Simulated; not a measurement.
**A computed series for RuBr3: pressure series**

Consider RuBr3 (space group P6_3/mcm, No. 193; a = 6.530 Å, c = 5.800 Å; made of chains with equal Ru–Ru spacings). This is the high-temperature form; at room temperature the Ru atoms pair up along the chains, which the symmetry kept here rules out.

Cell and atoms are relaxed at each pressure.

All numbers come from an electronic-structure code, PBEsol, PAW, cutoff 420 eV, no spin-orbit coupling.

Notes on the quantities. enthalpy: H = E + PV relative to the base's energy.

```json
[
 {"case": "base", "enthalpy": "–", "c/a ratio": "0.888", "volume per atom": "26.77 Å³"},
 {"case": "pressure 0.3 GPa", "enthalpy": "+0.05 eV/atom", "c/a ratio": "0.900", "volume per atom": "[?]"},
 {"case": "pressure 0.7 GPa", "enthalpy": "+0.11 eV/atom", "c/a ratio": "[?]", "volume per atom": "25.20 Å³"},
 {"case": "pressure 1.5 GPa", "enthalpy": "+0.24 eV/atom", "c/a ratio": "0.922", "volume per atom": "24.19 Å³"},
 {"case": "pressure 3 GPa", "enthalpy": "+0.46 eV/atom", "c/a ratio": "0.936", "volume per atom": "22.98 Å³"},
 {"case": "pressure 5 GPa", "enthalpy": "+0.74 eV/atom", "c/a ratio": "0.947", "volume per atom": "21.90 Å³"},
 {"case": "pressure 7.5 GPa", "enthalpy": "+1.07 eV/atom", "c/a ratio": "0.955", "volume per atom": "20.95 Å³"},
 {"case": "pressure 10 GPa", "enthalpy": "+1.39 eV/atom", "c/a ratio": "[?]", "volume per atom": "20.22 Å³"}
]
```

Question: Complete the table.

Answer: 
- pressure 0.3 GPa, volume per atom: 25.95 Å³
- pressure 0.7 GPa, c/a ratio: 0.910
- pressure 10 GPa, c/a ratio: 0.960

Load acts through the strain it causes; cell and atoms are relaxed under it. No phonon test of stability was made. Competing high-pressure phases were not computed. No Hubbard U is applied, and correlation can decide whether such a compound is a metal. The final runs are not spin-polarised. No dispersion term is included in the PBEsol runs.
